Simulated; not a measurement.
Base system: CoP2 (space group P2_1/c, No. 14; non-magnetic; a cell from a computed database, its experimental status unchecked).

```yaml
crystal:
  lattice:
    - [5.47495, 0.00000, 0.00000]
    - [0.00000, 5.48391, 0.00000]
    - [-2.30822, 0.00000, 5.05223]
  atoms:
    - { symbol: Co, position: [0.27224, 0.49897, 0.78989] }
    - { symbol: Co, position: [0.72776, 0.50103, 0.21011] }
    - { symbol: Co, position: [0.72776, 0.99897, 0.71011] }
    - { symbol: Co, position: [0.27224, 0.00103, 0.28989] }
    - { symbol: P, position: [0.15712, 0.87162, 0.87061] }
    - { symbol: P, position: [0.84288, 0.12838, 0.12939] }
    - { symbol: P, position: [0.84288, 0.37162, 0.62939] }
    - { symbol: P, position: [0.15712, 0.62838, 0.37061] }
    - { symbol: P, position: [0.33954, 0.37026, 0.18324] }
    - { symbol: P, position: [0.66046, 0.62974, 0.81676] }
    - { symbol: P, position: [0.66046, 0.87026, 0.31676] }
    - { symbol: P, position: [0.33954, 0.12974, 0.68324] }
```

Cartesian axes are those of the cell as printed.

All numbers come from PBEsol (plane waves to 420 eV, PAW, no spin-orbit coupling).

Before the change:

- Band gap: 0.52 eV
- Pressure: 0.00 GPa

It is then changed as follows: uniaxial strain ε_yy = +1.93 %, all other strain components held at zero, atoms relaxed at fixed cell.

Problem. What does the calculation give for the band gap after the change?

Solution. The band gap falls by 0.026 eV (0.52 eV → 0.50 eV).

Problem. How does this affect the pressure?

Solution. The pressure (mean of the normal stresses, compression positive) goes from zero to -3.64 GPa.

Stability against distortions was not tested. Starting moments died away, wholly or in part, for the base; another magnetic solution may exist. The final runs are not spin-polarised.

The program is a first-principles code.
